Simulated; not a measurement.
**Input and output of a self-consistent single point for MgH₂ (P4_2/mnm, 6 atoms in the cell) (unnamed code)**

Level of theory: PBE, PAW files (plane waves; the unnamed code).

Input:

Unnamed-code input:
```yaml
# MgH2
crystal:
  lattice:
    - [4.45878300, 0.00000000, 0.00000000]
    - [0.00000000, 4.45878300, 0.00000000]
    - [0.00000000, 0.00000000, 2.98057000]
  atoms:
    - { symbol: Mg, position: [0.50000000, 0.50000000, 0.50000000] }
    - { symbol: Mg, position: [0.00000000, 0.00000000, 0.00000000] }
    - { symbol: H, position: [0.69557000, 0.69557000, 0.00000000] }
    - { symbol: H, position: [0.30443000, 0.30443000, 0.00000000] }
    - { symbol: H, position: [0.80443000, 0.19557000, 0.50000000] }
    - { symbol: H, position: [0.19557000, 0.80443000, 0.50000000] }
basis:
  ecutwfc: 420.0
kpoints:
  mp_grid: { grid: [8, 8, 11] }
hamiltonian:
  xc: pbe
  pseudopotentials: { paw: { folder: ./paw }, kind: paw }
scf:
  occupations: { method: fermi_dirac, width: 0.01 }
output:
  forces: true
  eigenvalues: true
  stress: true
```

Log, with long lists cut:

```
WARN dft: RAYON_NUM_THREADS=1 ignored (pool sized by the plan → 1); use --threads N
Pseudopotentials: kind: paw
Pseudopotential: Mg, paw, valence charge 10
Pseudopotential: H, paw, valence charge 1
Crystal: 6 atoms, lattice volume = 59.256 Å³
Basis set: ecut = 420 eV, 1161 PW (Γ), exchange–correlation on 60×60×40 points (8 copies of the dense FFT grid, shifted against one another)
Bands: 18, of which v1, the nominal top of the filled ones, is band 12 counted from 1 (11 counted from 0)
Symmetry: 16 space group operations
Space group: P42/mnm (ITA 136), of the structure as read, at distance tolerance 3.9e-5 Å
k-points: 90 of 704
Initial density: superposition of atomic densities (chi_scale 0.1, normalization cell, long waves kept (reshape's long-wave potential 0.00 eV rms))
Initial wavefunctions: pseudopotential atomic-orbital guess
Eigensolver: davidson
Functional: x = pbe(κ = 0.804, μ = 0.2195149727645171), c = pbe(β = 0.06672455060314922)
SCF iter   1: F=—  HF=-3913.207050 eV  |F-HF|=—  |Δ(HF+E_count)|=         —  Δρ=8.06e-2  dr2=3.31e0  ethr=3.10e-3  ⟨swp⟩=6.0  Hψ=8174  notcnv=0
all-band conjugate gradients solve this SCF's bands
preconditioner: auto → none
SCF iter   2: F=—  HF=-3912.262298 eV  |F-HF|=—  |Δ(HF+E_count)|=   9.45e-1  Δρ=2.64e-2  dr2=3.82e-1  ethr=3.10e-3  ⟨swp⟩=2.0  Hψ=3074  notcnv=0  defer=160
SCF iter   3: F=—  HF=-3912.169122 eV  |F-HF|=—  |Δ(HF+E_count)|=   9.32e-2  Δρ=2.43e-3  dr2=1.31e-3  ethr=1.59e-3  ⟨swp⟩=2.0  Hψ=2204  notcnv=0  defer=160
SCF iter   4: F=—  HF=-3912.171348 eV  |F-HF|=—  |Δ(HF+E_count)|=   2.23e-3  Δρ=3.54e-4  dr2=3.10e-5  ethr=5.46e-6  ⟨swp⟩=2.3  Hψ=2245  notcnv=0  defer=160
SCF iter   5: F=—  HF=-3912.171618 eV  |F-HF|=—  |Δ(HF+E_count)|=   2.70e-4  Δρ=1.73e-5  dr2=1.07e-7  ethr=1.29e-7  ⟨swp⟩=2.8  Hψ=2499  notcnv=0  defer=160
SCF iter   6: F=-3912.171618 eV  HF=-3912.171618 eV  |F-HF|=9.33e-10  |Δ(HF+E_count)|=   1.82e-7  Δρ=1.86e-6  dr2=9.30e-10  ethr=4.17e-10  ⟨swp⟩=10.0  Hψ=7765  notcnv=0
SCF 1 converged in 6 iterations: F = -3912.171618 eV  dr2 = 9.30e-10
SCF converged after 6 iterations
Free energy (F): -3912.171618 eV
Harris-Foulkes:  -3912.171618 eV  (|F-HF|=9.33e-10)
Internal energy: -3912.171618 eV  (E = F + TS)
E sigma→0 (E₀):  -3912.171618 eV
Fermi energy:    3.945733 eV
--- Per-component energies (eV) ---
  E_band       = -746.255510
  E_kinetic    = 197.126745
  E_local      = -3607.877375  (includes V_loc(G=0)·N_el)
  E_nonlocal   = 391.608080
  E_hartree    = 1239.629075
  E_xc         = -90.390328
  E_vxc        = -116.676427  (∫ρ·V_xc dr)
  E_paw        = -604.279863  (= ΣΔE_a)
  E_vpaw       = -89.687821  (= ΣTr[D̂ρ^β])
  E_aug_tail   = -0.005023  (compensation charges beyond the density's cutoff)
  E_ewald      = -1437.982930
  E_smearing   = -0.000000  (= −TS)
  E_closure    = 0.000000  (closes the sum)
  Σ components = -3912.171618   (vs F -3912.171618, Δ=0.00e0)
--- Forces (eV/Å), atoms counted from 1 ---
  atom   1  Mg     0.00000000     0.00000000     0.00000000
  atom   2  Mg     0.00000000    -0.00000000     0.00000000
  atom   3  H      0.00806697     0.00806697     0.00000000
  atom   4  H     -0.00806697    -0.00806697     0.00000000
  atom   5  H     -0.00806697     0.00806697     0.00000000
  atom   6  H      0.00806697    -0.00806697     0.00000000
  max |Σ_I F_I| component: 1.73e-18 eV/Å
--- Stress (GPa, compression-positive) ---
        1.801079       0.000000       0.000000
        0.000000       1.801079       0.000000
        0.000000       0.000000       2.328510
  P = ⅓ Tr σ = 1.9769 GPa (19.769 kbar)
  The stress holds the Pulay correction. Without it, at fixed plane waves, as pw.x and ABINIT print it: P = 1.8730 GPa
--- Band table (eV; the first three rows and the last of 90) ---
  k-point 0: bands = ["-71.4648", "-71.4637", "-38.2337", "-38.2337", "-38.2127", "-38.2127", "-38.1929", "-38.1899", "-4.5765", "0.5400", "0.5400", "1.5877", "6.7249", "7.1865", "11.3640", "11.3640", "13.1536", "13.5252"]
  k-point 1: bands = ["-71.4646", "-71.4635", "-38.2333", "-38.2333", "-38.2125", "-38.2125", "-38.1959", "-38.1931", "-4.4489", "0.6242", "0.6242", "1.5911", "6.8641", "7.2494", "11.4373", "11.4373", "11.7024", "13.0572"]
  k-point 2: bands = ["-71.4639", "-71.4630", "-38.2320", "-38.2320", "-38.2120", "-38.2120", "-38.2039", "-38.2015", "-4.0699", "0.8660", "0.8660", "1.5332", "7.2817", "7.3552", "10.1572", "11.5303", "11.5303", "12.6205"]
  k-point 89: bands = ["-71.4616", "-71.4616", "-38.2291", "-38.2291", "-38.2281", "-38.2281", "-38.2109", "-38.2109", "0.0434", "0.0434", "0.9773", "0.9773", "6.1011", "6.1011", "6.3204", "6.3204", "15.2585", "15.2586"]
```

The run converged in 6 iterations.

The starting cell comes from a database of computed structures (which also holds hypothetical and non-ambient phases and stackings), without a prior relaxation at this level. Its lattice was rescaled by a random factor within 2.5 % of one. The unnamed code's pressure includes its estimate of the finite-basis (Pulay) stress. A band gap taken from this mesh's levels alone would be too large, since another mesh or the band path of this cell gives a smaller one.
